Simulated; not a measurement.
Consider a periodic stack without vacuum, fcc Pt (1 1 1) on ZnSnO3 (0 0 1) (film strained to the substrate, started from cuts of the bulks and a machine-learned relaxation; slabs Zn6Sn6O18 and Pt16, which can lie off the formulas): substrate slab Zn6Sn6O18, film Pt16, surface cells [[1, 0], [0, 1]] and [[0, 2], [-2, 0]], film strained by -4.9 and -4.9 %, outermost planes O/Sn and Pt/Pt as cut, which need not be the usual terminations and can put a slab off its formula. Its start:

```yaml
crystal:
  lattice:
    - [5.34199, 0.00000, -0.02407]
    - [-2.67100, 4.62630, 0.01604]
    - [-1.00254, -0.74941, 25.33358]
  atoms:
    - { symbol: Zn, position: [0.00573, 0.02198, 0.10194] }
    - { symbol: Zn, position: [0.66273, 0.34832, 0.07802] }
    - { symbol: Sn, position: [0.14010, 0.09205, 0.57211] }
    - { symbol: Sn, position: [0.33964, 0.68655, 0.10210] }
    - { symbol: O, position: [0.68057, 0.67122, 0.14459] }
    - { symbol: O, position: [0.37427, 0.04427, 0.14446] }
    - { symbol: O, position: [0.00284, 0.36479, 0.14481] }
    - { symbol: O, position: [0.01406, 0.69583, 0.05539] }
    - { symbol: O, position: [0.65152, 0.98963, 0.05473] }
    - { symbol: O, position: [0.30806, 0.35378, 0.05460] }
    - { symbol: Zn, position: [0.73710, 0.38761, 0.32206] }
    - { symbol: Zn, position: [0.38200, 0.70887, 0.24605] }
    - { symbol: Sn, position: [0.70005, 0.36754, 0.19347] }
    - { symbol: Sn, position: [0.06104, 0.04902, 0.28974] }
    - { symbol: O, position: [0.38188, 0.03118, 0.33770] }
    - { symbol: O, position: [0.10022, 0.38881, 0.33773] }
    - { symbol: O, position: [0.74276, 0.74989, 0.33777] }
    - { symbol: O, position: [0.73536, 0.07764, 0.24593] }
    - { symbol: O, position: [0.39751, 0.35549, 0.24606] }
    - { symbol: O, position: [0.01320, 0.69356, 0.24596] }
    - { symbol: Zn, position: [0.45616, 0.74958, 0.50936] }
    - { symbol: Zn, position: [0.10263, 0.07193, 0.43535] }
    - { symbol: Sn, position: [0.42116, 0.73055, 0.38353] }
    - { symbol: Sn, position: [0.78191, 0.41240, 0.48221] }
    - { symbol: O, position: [0.10356, 0.40173, 0.52836] }
    - { symbol: O, position: [0.80946, 0.74211, 0.52927] }
    - { symbol: O, position: [0.46765, 0.10965, 0.52808] }
    - { symbol: O, position: [0.45664, 0.44175, 0.43623] }
    - { symbol: O, position: [0.11732, 0.71755, 0.43616] }
    - { symbol: O, position: [0.73281, 0.05571, 0.43638] }
    - { symbol: Pt, position: [0.33905, 0.44133, 0.65992] }
    - { symbol: Pt, position: [0.83603, 0.43872, 0.65883] }
    - { symbol: Pt, position: [0.33400, 0.93454, 0.65930] }
    - { symbol: Pt, position: [0.83406, 0.94047, 0.66161] }
    - { symbol: Pt, position: [0.02857, 0.78558, 0.75659] }
    - { symbol: Pt, position: [0.52792, 0.78715, 0.76037] }
    - { symbol: Pt, position: [0.02986, 0.28918, 0.75709] }
    - { symbol: Pt, position: [0.53039, 0.28747, 0.75410] }
    - { symbol: Pt, position: [0.73048, 0.14297, 0.85319] }
    - { symbol: Pt, position: [0.23113, 0.13607, 0.84706] }
    - { symbol: Pt, position: [0.72408, 0.63492, 0.85274] }
    - { symbol: Pt, position: [0.23796, 0.64384, 0.88064] }
    - { symbol: Pt, position: [0.43701, 0.46647, 0.97066] }
    - { symbol: Pt, position: [0.97168, 0.54232, 0.97249] }
    - { symbol: Pt, position: [0.50939, 0.00305, 0.97073] }
    - { symbol: Pt, position: [0.96346, 0.00050, 0.93793] }
```

The start was prepared with a machine-learned potential, and the result is one local minimum, with the in-plane cell held and forces under 0.04 eV/Å; the film can end far from its bulk form.

The numbers are results of PBE (plane waves to 420 eV, PAW), not measurements. Scalar-relativistic, without spin–orbit coupling; the runs are not spin-polarised. Its k-point mesh 6×6×1, Fermi–Dirac width 0.05 eV.

Problem. Predict the relaxed interface.

Solution. 
```
Quantity                                                                                    Value
--------------------------------------------------------------------------------  ---------------
interface area                                                                            24.7 Å²
period                                                                                    25.01 Å
heights between the nearest atoms of the two slabs at the two interfaces          2.29 and 2.14 Å
Pt–Zn contacts across the interfaces within 1.22 times the sum of covalent radii   3, mean 3.05 Å
Pt–Sn contacts across the interfaces within 1.22 times the sum of covalent radii   3, mean 2.78 Å
O–Pt contacts across the interfaces within 1.22 times the sum of covalent radii    3, mean 2.29 Å
```
